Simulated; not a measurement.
N on the O site (N_O) in ferroelectric LiNbO3: one set of geometries, relaxed with PBE, evaluated (PAW, plane waves to 420 eV, 500 eV under r2SCAN) with PBE, r2SCAN.

Details: 120-site cell; 2×2×2 Γ-centred k-points; start: the O site; charged states image-corrected; energies good to tenths of an eV; flagged in the runs: a host whose relaxation on this sampling wasn't shown to rest, a strain field that reaches the edge of the cell.

```tsv
quantity	PBE	r2SCAN
host gap (eV)	3.53	[?]
ε(+1/0) above the VBM (eV), not thermodynamic with PBE	1.04	[?]
ε(0/−1) above the VBM (eV), not thermodynamic with PBE	0.93	[?]
largest moment on one atom at charge +1 (μB)	1.31	[?]
neutral formation energy against N2 molecule in a box, O2 molecule in a box (eV)	5.32	[?]
largest moment on one atom at charge 0 (μB)	0.56	[?]
```

Task: Given the lower rungs, what does r2SCAN give?

Result: 
- host gap (eV), r2SCAN: 3.94
- ε(+1/0) above the VBM (eV), not thermodynamic with PBE, r2SCAN: 1.42
- ε(0/−1) above the VBM (eV), not thermodynamic with PBE, r2SCAN: 1.30
- largest moment on one atom at charge +1 (μB), r2SCAN: 1.40
- neutral formation energy against N2 molecule in a box, O2 molecule in a box (eV), r2SCAN: 5.32
- largest moment on one atom at charge 0 (μB), r2SCAN: 0.62

The program is a quantum-chemistry and plane-wave code.
